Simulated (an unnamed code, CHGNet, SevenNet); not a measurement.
## MoS2 (R3m, No. 160; layered 3R polytype; start mp-1434): properties by level of theory

| level (code) | lattice parameter a (Å) | lattice parameter c (Å) |
|---|---|---|
| CHGNet 0.3.0 (CHGNet) | 3.194 | 26.367 |
| SevenNet-0 (SevenNet) | 3.190 | 21.398 |
| PBE (unnamed code) | [?] | [?] |

Question: What belongs in the gaps?

Answer: 
- PBE (unnamed code), lattice parameter a (Å): 3.185
- PBE (unnamed code), lattice parameter c (Å): 22.163

Caveats: the cell moved over 20 % in volume from its start (CHGNet 0.3.0); the relaxation could not lower the start's symmetry, so the cell can be a saddle point above a distorted one (CHGNet 0.3.0, SevenNet-0, PBE). The unnamed code's density-functional and Hartree–Fock values are scalar-relativistic unless marked +SOC, with PAW data made under PBE.

Static lattice: no zero-point or thermal effects. Van der Waals forces hold the layers together, and PBE without a dispersion correction largely misses them, so its c is too long. Both learned potentials were trained on such PBE data.

A start named mp-… is a Materials Project structure.
